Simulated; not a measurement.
Starting structure for H on the 1x1 (110) surface of zinc-blende GaAs (cut with top plane As + Ga), one in a 1x1 cell, started at the site 'bridge As-Ga (span 5.0 Å)'.

Host crystal: zinc-blende GaAs, with a band gap (PBE, scalar-relativistic without spin-orbit coupling).

```yaml
crystal:
  lattice:
    - [4.06279, 0.00000, 0.00000]
    - [0.00000, 5.74565, 0.00000]
    - [0.00000, 0.00000, 27.50000]
  atoms:
    - { symbol: As, position: [0.00000, 0.76212, 0.34384] }
    - { symbol: Ga, position: [0.50000, 0.55290, 0.36878] }
    - { symbol: As, position: [0.50000, 0.22684, 0.42632] }
    - { symbol: Ga, position: [0.00000, 0.97491, 0.42348] }
    - { symbol: As, position: [0.00000, 0.73504, 0.50000] }
    - { symbol: Ga, position: [0.50000, 0.48141, 0.50000] }
    - { symbol: As, position: [0.50000, 0.22684, 0.57368] }
    - { symbol: Ga, position: [0.00000, 0.97492, 0.57653] }
    - { symbol: As, position: [0.00000, 0.76211, 0.65617] }
    - { symbol: Ga, position: [0.50000, 0.55290, 0.63122] }
    - { symbol: H, position: [0.25000, 0.15751, 0.68453] }
```

Method: PBE (plane waves to 420 eV, PAW).

Model: 11-atom slab, 8.6 Å thick at the start under the adsorbate (thin: gaps and levels are the slab's own), 6x4x1 mesh, Fermi-Dirac 0.01 eV, dipole correction, 4 atoms held, the rest relaxed; no symmetry held; spin-polarised, no spin-orbit, no U, no dispersion correction. Held atoms (counted from 1): 1, 2, 3, 4.

Which atoms move most when this structure relaxes, how far, and what energy is gained?

the energy falls by 1.47 eV. The run ends with a moment of 0.9 μB a cell, a value that depends on the mesh. At the end it is bonded to As. In PBE it is, or lies within 0.03 eV of, the lowest of the starts that converged. Moves over a fifth of the largest (Å, atoms counted from 1):

```tsv
atom	Δx	Δy	Δz
H11	-1.00	-1.61	0.10
Ga10	0.01	-0.51	0.61
As9	0.01	-0.28	-0.33
```

Path of the relaxation:

```
step  E − E_final (eV)
----  ----------------
1                1.466
3                1.250
4                1.034
6                0.621
8                0.210
10               0.050
11               0.013
13               0.000
```
